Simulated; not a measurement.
# BaP3 under a change: biaxial strain +2.56 %, plane normal [001], relaxed out of plane

Consider BaP$_{3}$ (space group C2/m, No. 12; a cell from a computed database, its experimental status unchecked).

```
CELL_PARAMETERS angstrom
      5.87829    -3.85981     0.00000
      5.87829     3.85981     0.00000
     -1.83429     0.00000     4.42988
ATOMIC_POSITIONS crystal
  Ba 0.82645 0.82645 0.68493
  Ba 0.17355 0.17355 0.31507
  P  0.59226 0.59226 0.98032
  P  0.40774 0.40774 0.01968
  P  0.18280 0.64986 0.29049
  P  0.81720 0.35014 0.70951
  P  0.35014 0.81720 0.70951
  P  0.64986 0.18280 0.29049
```

Cartesian axes are those of the cell as printed.

The change: biaxial strain +2.56 %, plane normal [001], relaxed out of plane (Cartesian); in-plane vectors clamped, the third vector and the atoms free.

The values are results of plane-wave PAW DFT at the PBE level (unnamed code 420 eV), scalar-relativistic without spin-orbit coupling, earlier PAW set, not measurements. Settings: 5×5×8 k-points, 0.05 eV Fermi–Dirac smearing.

Space group: C2/m (No. 12) (base C2/m (No. 12))
Shortest interatomic distance: 2.207 Å (base 2.201 Å)
Pressure (mean of the normal stresses, compression positive): -1.17 GPa (base 0.00 GPa)
Band gap: 0.69 eV (base 0.60 eV)
Gap character: indirect, A–Γ (33 % along) → Y₂–Γ (75 % along) (base indirect, A → Γ–M₂ (17 % along))
Smallest direct gap: 0.91 eV (base 0.75 eV)
Out-of-plane strain: -1.95 %
Ratio −ε⊥/ε∥: 0.76
Mean in-plane stress (compression positive): -1.7 GPa

Final structure (turned so that z lies along the plane normal):

```
CELL_PARAMETERS angstrom
      7.21213    -0.00009     0.04363
      2.86656     6.61798     0.04363
     -1.54605    -1.01517     4.33009
ATOMIC_POSITIONS crystal
  Ba 0.82474 0.82474 0.68169
  Ba 0.17526 0.17526 0.31831
  P  0.59112 0.59112 0.98273
  P  0.40888 0.40888 0.01727
  P  0.18701 0.64607 0.29023
  P  0.81299 0.35393 0.70977
  P  0.35393 0.81299 0.70977
  P  0.64607 0.18701 0.29023
```

Gaps are Kohn–Sham eigenvalue differences; semilocal functionals usually give less than the measured gap. Whether these cells are dynamically stable was not tested.
